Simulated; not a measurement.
```yaml
crystal:
  lattice:
    - [3.86904, 0.00000, 0.00000]
    - [0.00000, 5.46735, 0.00000]
    - [0.00000, 0.00000, 23.26714]
  atoms:
    - { symbol: Si, position: [0.00000, 0.00686, 0.00028] }
    - { symbol: Si, position: [0.50000, 0.25483, 0.00108] }
    - { symbol: Si, position: [0.50000, 0.49512, 0.08485] }
    - { symbol: Si, position: [0.00000, 0.74451, 0.08219] }
    - { symbol: Si, position: [0.00000, 0.99642, 0.16577] }
    - { symbol: Si, position: [0.50000, 0.24633, 0.16757] }
    - { symbol: Si, position: [0.50000, 0.49625, 0.25038] }
    - { symbol: Si, position: [0.00000, 0.74628, 0.24935] }
    - { symbol: Si, position: [0.00000, 0.99623, 0.33281] }
    - { symbol: Si, position: [0.50000, 0.24629, 0.33329] }
    - { symbol: Si, position: [0.50000, 0.49631, 0.41624] }
    - { symbol: Si, position: [0.00000, 0.74637, 0.41624] }
    - { symbol: Si, position: [0.00000, 0.99623, 0.49966] }
    - { symbol: Si, position: [0.50000, 0.24629, 0.49919] }
    - { symbol: Si, position: [0.50000, 0.49625, 0.58210] }
    - { symbol: Si, position: [0.00000, 0.74628, 0.58312] }
    - { symbol: Si, position: [0.00000, 0.99642, 0.66670] }
    - { symbol: Si, position: [0.50000, 0.24633, 0.66490] }
    - { symbol: Si, position: [0.50000, 0.49512, 0.74762] }
    - { symbol: Si, position: [0.00000, 0.74451, 0.75029] }
    - { symbol: Si, position: [0.00000, 0.00686, 0.83219] }
    - { symbol: Si, position: [0.50000, 0.25483, 0.83139] }
    - { symbol: Al, position: [0.50000, 0.51990, 0.91624] }
    - { symbol: P, position: [0.00000, 0.77916, 0.91624] }
```

Method: PBE (plane waves to 420 eV, PAW). No spin–orbit coupling; PBE gaps are too small against experiment. Its k-point mesh 6×5×1, Fermi–Dirac width 0.01 eV.

### Question
This cell holds two materials in layers. Name them, and give its gap.

### Answer
A (110) superlattice of 11 layers of Si and 1 of AlP (both in the zinc blende type), in-plane lattice that of Si; the cell holds Si22Al1P1.
```
Quantity                                                                                          Value
----------------------------------------------------------------------  -------------------------------
strain of bulk AlP held on this lattice, in plane and along the normal  -0.66 and -0.74 %, then +0.45 %
PBE gap of the superlattice over the mesh and listed points off it                              0.63 eV
```
